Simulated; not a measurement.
Take VPbO₃ (space group P4mm, No. 99; a = 3.7518 Å, c = 4.7326 Å; ferromagnetic) as the base. Axes: x, y, z lie along a, b, c of the conventional cell.

Computed with Kohn–Sham DFT with the PBEsol functional, run with PAW and 420 eV plane waves, no spin-orbit coupling, earlier PAW set.

One thing is altered: the cell is scaled by 0.9887 in all directions, atoms relaxed at fixed cell.

Question: Predict the stress tensor and what it implies for the stiffness.

Answer: Stress of the strained cell less that of the base (GPa, compression positive):
```
    3.5     0.0     0.0
    0.0     3.5     0.0
    0.0     0.0     1.7
```

Then B = −ΔP/(ΔV/V₀) with ΔV/V₀ = -0.0335 gives secant stiffness values (nonlinear terms included at this strain): B (at held cell shape, above the free-shape value) ≈ 87 GPa.

The magnetic state is the one reached from the starting moments; the real material's order can differ, and small cells can't hold many antiferromagnetic ones. Whether these cells are dynamically stable was not tested. No Hubbard U is applied, and correlation can decide whether such a compound is a metal.
